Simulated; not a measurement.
The reference is BeSe in the zinc blende structure (space group F-43m, No. 216).

```yaml
crystal:
  lattice:
    - [0.00000, 2.58878, 2.58878]
    - [2.58878, 0.00000, 2.58878]
    - [2.58878, 2.58878, 0.00000]
  atoms:
    - { symbol: Be, position: [0.00000, 0.00000, 0.00000] }
    - { symbol: Se, position: [0.25000, 0.25000, 0.25000] }
```

Cartesian axes are those of the cell as printed.

Level of theory: PBE/PAW, scalar-relativistic without spin-orbit coupling.

For the base:

```
Quantity                         Value
-----------------------------  -------
Shortest interatomic distance  2.242 Å
```

Modification: compressive biaxial strain of 1.25 % in the plane normal to [111], as in epitaxy on a mismatched substrate; the out-of-plane cell vector and the atoms relax.

Problem. What happens to the shortest interatomic distance?

Solution. The shortest interatomic distance decreases by 0.020 Å (2.242 Å → 2.222 Å).

Problem. What happens to the in-plane stress?

Solution. The mean in-plane stress (compression positive) amounts to +2.4 GPa.

No phonon test of stability was made.
